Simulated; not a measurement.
Take AlN in the rock salt structure (space group Fm-3m, No. 225; a = 4.045 Å; a model cell, its experimental status unchecked) as the base.

Calculations: PBEsol (PAW, scalar-relativistic without spin-orbit coupling).

Before the change:

The valley order comes out as X along ⟨100⟩ 4.55 eV; Γ 5.63 eV; L along ⟨111⟩ 6.04 eV.

It is then changed as follows: 0.165 holes added to each cell, a density of 1.0×10^22 cm⁻³, with a uniform compensating background at fixed cell and a 300 K Fermi–Dirac width.

Task: How does this affect the valley order?

Result: The valley order (the lowest conduction-band minima on the path, energy above the VBM, named in the base's zone) goes from X along ⟨100⟩ 4.55 eV; Γ 5.63 eV; L along ⟨111⟩ 6.04 eV to X along ⟨100⟩ 4.82 eV; Γ 5.75 eV; L along ⟨111⟩ 6.25 eV.

Charged cell with a jellium background: band edges are those of the host's band count, energies are not comparable with the neutral cell, and many-body gap narrowing is missing. The levels and masses belong to the bands next to the band gap. No phonon test of stability was made. The base started in P3_121 and relaxed to Fm-3m at this level. This is not the structure that AlN has at room temperature and ambient pressure.
